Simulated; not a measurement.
## Pd-slab (3×3) on WS2 (√7×√7), started at parallel, shifted by (2/3,1/3) (WS2 trigonal-prismatic (1H); with S of the lower layer towards Pd of the upper; layers strained to one cell); the local minimum reached from a spacing of 2.9 Å, and another start can end elsewhere

The numbers are results of PBE+D3(BJ) (plane waves to 420 eV, PAW), not measurements. Spin–orbit coupling is left out; with elements this heavy it can move edges by tenths of an eV. Its k-point mesh 5×5×1, Fermi–Dirac width 0.05 eV. A dipole correction is on. The cell was fixed, and the upper two Pd layers could relax only in height.

- height from the topmost S atom to the lowest Pd atom = 2.17 Å
- step of the vacuum level across the stack (top less bottom) = +0.44 eV
- in-plane strain of Pd-slab against the same thin slab relaxed alone = +3.0 %
- interaction energy of the frozen layers = -103.1 meV/Å²
- interaction energy without the D3 term at this geometry = -25.6 meV/Å²
- work functions of the lower and upper faces = 4.80 and 5.24 eV
- estimate of the barrier from a rigid shift of the sheet's edges = withheld, since binding this strong or this close can mix the sheet's bands with the metal's
- work function of the free Pd-slab face = 5.27 eV
- electron barrier by the Schottky–Mott rule, from the layers frozen as in the stack = 1.54 eV

```xyz
57
Lattice="8.3589 0.0000 0.0000 -4.1794 7.2390 0.0000 0.0000 0.0000 30.7780" Properties=species:S:1:pos:R:3 pbc="T T T"
S      1.8020     0.3525     9.4059
S      1.1981     3.4532     9.4120
S      0.5898     6.5500     9.4120
S      4.1794     2.4130     9.4245
S      3.5837     5.5022     9.4059
S      7.1526     1.3843     9.4059
S     -1.7879     4.4748     9.4120
W      0.5911     1.7280    10.9731
W      0.0000     4.8260    10.9865
W      3.5873     0.6924    10.9966
W      2.9854     3.7861    10.9966
W      2.3874     6.8869    10.9731
W      5.9656     2.7605    10.9966
W     -2.9785     5.8631    10.9731
S      1.7757     0.3612    12.5492
S      1.1642     3.4357    12.5921
S      0.6219     6.5294    12.5921
S      4.1794     2.4130    12.6151
S      3.6044     5.5206    12.5492
S      7.1582     1.3572    12.5492
S     -1.7861     4.5129    12.5921
Pd     1.4237     0.7583    14.8021
Pd     0.0433     3.2246    14.8061
Pd    -1.4085     5.5892    14.8061
Pd     4.2074     0.8116    14.7897
Pd     2.7786     3.1895    14.7897
Pd     1.3652     5.6642    14.8061
Pd     6.9903     0.8538    14.8021
Pd     5.5523     3.2379    14.7897
Pd     4.1243     5.6269    14.8021
Pd     1.3979     2.3847    17.0583
Pd     0.0000     4.8260    17.0813
Pd     2.8096    -0.0208    17.0515
Pd     4.1794     2.4130    17.0369
Pd     2.7567     4.8162    17.0515
Pd     5.5947     0.0182    17.0583
Pd    -1.3868     2.4435    17.0515
Pd    -2.8131     4.8360    17.0583
Pd     0.0000     0.0000    17.0546
Pd     2.7863     1.6087    19.2624
Pd     1.3931     4.0217    19.2834
Pd     0.0000     6.4347    19.2834
Pd     5.5726     1.6087    19.2624
Pd     4.1794     4.0217    19.2624
Pd     2.7863     6.4347    19.2719
Pd     0.0000     1.6087    19.2719
Pd    -1.3931     4.0217    19.2834
Pd    -2.7863     6.4347    19.2719
Pd     1.3931     0.8043    21.5213
Pd     0.0000     3.2173    21.5355
Pd    -1.3931     5.6303    21.5355
Pd     4.1794     0.8043    21.5187
Pd     2.7863     3.2173    21.5187
Pd     1.3931     5.6303    21.5355
Pd     6.9657     0.8043    21.5213
Pd     5.5726     3.2173    21.5187
Pd     4.1794     5.6303    21.5213
```
